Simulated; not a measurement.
# (InP)n/(MgS)m (10-10) superlattices, wurtzite type

Atoms and period relaxed at a fixed in-plane lattice; gaps on the mesh and listed points. Materials are held in the type named, stable or not.

The numbers are results of PBE (plane waves to 420 eV, PAW), not measurements. Spin–orbit coupling is left out; PBE gaps are too small against experiment.

```json
[
 {"n/m": "(1) 1/3", "in-plane lattice": "InP", "period (Å)": "13.77", "PBE gap (eV)": "1.51"},
 {"n/m": "(2) 1/5", "in-plane lattice": "InP", "period (Å)": "20.48", "PBE gap (eV)": "1.57"},
 {"n/m": "(3) 2/2", "in-plane lattice": "InP", "period (Å)": "14.06", "PBE gap (eV)": "1.06"},
 {"n/m": "(4) 4/4", "in-plane lattice": "InP", "period (Å)": "28.06", "PBE gap (eV)": "0.86"},
 {"n/m": "(5) 6/4", "in-plane lattice": "InP", "period (Å)": "35.34", "PBE gap (eV)": "0.75"},
 {"n/m": "(6) 4/4", "in-plane lattice": "MgS", "period (Å)": "29.24", "PBE gap (eV)": "0.97"}
]
```
